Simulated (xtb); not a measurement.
xtb 6.7.1, GFN2-xTB: [CH2]C(C)[Te]C(C)C, charge +1, multiplicity 1, 20 atoms. The geometry is a generated start, not checked to be a minimum at this level.

```json
{
 "run_flags": "--grad",
 "method": "GFN2-xTB",
 "--acc": "1 (default)",
 "--etemp (K)": "300 (default)",
 "basis_functions": "47",
 "valence_electrons": "42"
}
```

```xyz
20

C      1.7142     0.1624    -1.4201
C      2.1425     0.6275    -0.1061
C      2.2353    -0.2787     1.0702
Te     0.1483     1.4941    -0.6789
C     -1.2197    -0.0993     0.0848
C     -2.0190    -0.6534    -1.0803
C     -2.0921     0.5021     1.1713
H      2.2043     0.5569    -2.3004
H      1.3867    -0.8667    -1.5067
H      2.8388     1.4612    -0.0914
H      1.5260    -1.1013     1.0251
H      2.1155     0.2617     2.0071
H      3.2384    -0.7102     1.0758
H     -0.5620    -0.8667     0.5034
H     -2.6563    -1.4590    -0.7188
H     -1.3744    -1.0603    -1.8599
H     -2.6628     0.1082    -1.5176
H     -1.4952     0.9063     1.9885
H     -2.7372    -0.2752     1.5777
H     -2.7314     1.2903     0.7765
```

Charge 1 and multiplicity 1 are set for this test and not shown to be the ground state.

One run each on 1 thread. Values of broydamp tried: 0.02, 0.05, 0.1, 0.2, 0.4 (default), 0.6, 0.8, 1.

Task: Which value of broydamp needs the fewest SCC iterations, and what happens away from it?

Result: Fewest SCC iterations: 0.4 (default) with 14. The count rises to 23 at 0.02. All converge to one solution.

```csv
broydamp,SCC iterations,end
0.02,23,same solution
0.05,20,same solution
0.1,18,same solution
0.2,16,same solution
0.4 (default),14,same solution
0.6,16,same solution
0.8,19,same solution
1,21,same solution
```
